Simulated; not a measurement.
**How far PBE and r2SCAN part for hypothetical zinc blende RhSb, biaxial strain +1.04 %, plane normal [001], relaxed out of plane**

The parent structure is RhSb in the zinc blende structure (space group F-43m, No. 216; a = 5.905 Å; a hypothetical phase, not in the database extracts checked; relaxed with 0.1 eV smearing). Axes: x, y, z lie along the cube axes.

(Cell as relaxed with PBE.)

Levels (PAW): PBE (420 eV, no spin-orbit coupling); r2SCAN (500 eV, spin-orbit coupling left out).

Each level relaxes its own structure.

```csv
base,PBE,r2SCAN
volume per atom,25.74 Å³,25.09 Å³
lattice parameter a,11.160 bohr,11.064 bohr
band gap,zero,zero
```

Perturbation: tensile biaxial strain of 1.04 % in the plane normal to [001], as in epitaxy on a mismatched substrate; the out-of-plane cell vector and the atoms relax.

```csv
quantity,PBE,r2SCAN
"pressure (mean of the normal stresses, compression positive)",0.0 GPa,…
volume per atom,25.72 Å³,…
energy relative to the base (free energy F),0.0 meV/atom,…
```

Task: Predict the r2SCAN column.

Result: 
- pressure (mean of the normal stresses, compression positive), r2SCAN: 0.0 GPa
- volume per atom, r2SCAN: 25.07 Å³
- energy relative to the base (free energy F), r2SCAN: zero within numerical noise (computed: -0.1 meV/atom)

PBE's volume per atom lies 0.65 Å³ above r2SCAN's (2.6 %); the two agree on the pressure. Neither level is exact; r2SCAN is the comparison here, not a measurement.

At both levels this strain costs almost no energy, so the cubic cell has next to no stiffness against tetragonal distortion and may be unstable to it. Other distortions were not tested. The final runs are not spin-polarised.
